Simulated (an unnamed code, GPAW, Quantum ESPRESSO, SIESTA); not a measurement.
Ni3Si (Pm-3m, 4 atoms in the cell) computed with different codes at matched settings

Self-consistent single point.

```xyz
4
Lattice="3.5181 0.0000 0.0000 0.0000 3.5181 0.0000 0.0000 0.0000 3.5181" Properties=species:S:1:pos:R:3 pbc="T T T"
Si     0.0000     0.0000     0.0000
Ni     0.0000     1.7590     1.7590
Ni     1.7590     0.0000     1.7590
Ni     1.7590     1.7590     0.0000
```

Shared settings, as the unnamed code writes them: kpoints.mp_grid.grid = 6 6 6; scf.occupations.method = fermi_dirac; scf.occupations.width = 0.05 eV. Potentials and cutoffs stand in the table.

```json
[
 {"code": "unnamed code", "model": "PBE, default PAW files", "pressure (GPa)": "-2.09", "cutoff": "default"},
 {"code": "Quantum ESPRESSO", "model": "PBE, PSlibrary PAW (PBE) pseudopotentials", "pressure (GPa)": "-2.58", "cutoff": "50 Ry"},
 {"code": "SIESTA", "model": "GGA PBE, numerical atomic orbitals TZP, PseudoDojo PBE standard norm-conserving potentials (rewritten from UPF to PSML)", "pressure (GPa)": "-4.88", "cutoff": "grid 400 Ry"},
 {"code": "GPAW", "model": "PBE, GPAW PAW datasets PBE (gpaw-data 1.0.1)", "pressure (GPa)": "0.00", "cutoff": "850 eV"}
]
```

On the unnamed code's run: spin polarisation is off.

The spread over the programs that give each value: pressure within 4.88 GPa.

SIESTA uses small atom-centred bases, whose incompleteness enters pressures, forces and empty levels differently from a plane-wave cutoff. The unnamed code's pressure is given at a fixed set of plane waves, as the other plane-wave codes print theirs; with its correction for the finite basis it is -2.04 GPa. In the pressure, SIESTA (by 2.79) and GPAW (by 2.10) lie more than 1 GPa from the median of the plane-wave programs.

On the base mesh (9 9 9) the same programs gave: the unnamed code pressure -2.13 GPa; Quantum ESPRESSO pressure -2.61 GPa; GPAW pressure -0.03 GPa; SIESTA pressure -4.91 GPa.

The starting cell has typed, rounded lattice constants, without a prior relaxation at this level. Its lattice was rescaled by a random factor within 2.5 % of one.

Left out of this page: CP2K (on another mesh); Elk and FLEUR (not drawn, or without a comparable value).

Keys are those of the unnamed code.
